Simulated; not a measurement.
# GaN, pressure series

Take GaN in the wurtzite structure (space group P6_3mc, No. 186) as the base.

```xyz
4
Lattice="3.2186 0.0000 0.0000 -1.6093 2.7874 0.0000 0.0000 0.0000 5.2435" Properties=species:S:1:pos:R:3 pbc="T T T"
Ga     1.6093     0.9291     0.0051
Ga     0.0000     1.8583     2.6268
N      1.6093     0.9291     3.2732
N      0.0000     1.8583     0.6514
```

Cell and atoms are relaxed at each pressure.

Calculations: PBE, no spin-orbit coupling, earlier PAW set.

| variant | width of the top valence band | lattice parameter a | electron mass |
|---|---|---|---|
| base | 2.67 eV | 321.9 pm | 0.14 mₑ along c, 0.16 mₑ across (at Γ) |
| pressure −2 GPa | 2.63 eV | 323.1 pm | 0.14 mₑ along c, 0.15 mₑ across (at Γ) |
| pressure −1 GPa | 2.65 eV | 322.5 pm | 0.14 mₑ along c, 0.16 mₑ across (at Γ) |
| pressure 0.9 GPa | 2.68 eV | 321.3 pm | 0.15 mₑ along c, 0.16 mₑ across (at Γ) |
| pressure 2.1 GPa | 2.70 eV | 320.6 pm | 0.15 mₑ along c, 0.17 mₑ across (at Γ) |
| pressure 4.5 GPa | 2.75 eV | 319.2 pm | 0.16 mₑ along c, 0.17 mₑ across (at Γ) |
| pressure 9 GPa | 2.82 eV | 316.8 pm | 0.17 mₑ along c, 0.18 mₑ across (at Γ) |
| pressure 15 GPa | 2.92 eV | 314.0 pm | 0.18 mₑ along c, 0.20 mₑ across (at Γ) |
| pressure 22.5 GPa | 3.03 eV | 310.8 pm | 0.19 mₑ along c, 0.21 mₑ across (at Γ) |
| pressure 30 GPa | 3.13 eV | 308.1 pm | 0.20 mₑ along c, 0.23 mₑ across (at Γ) |

The levels and masses belong to the bands next to the band gap. Load acts through the strain it causes; cell and atoms are relaxed under it. Masses are band curvatures over ±0.01 Å⁻¹ around the edge. No phonon test of stability was made. Wurtzite GaN turns to the denser rocksalt phase only at pressures above those of this series; that phase was not computed.
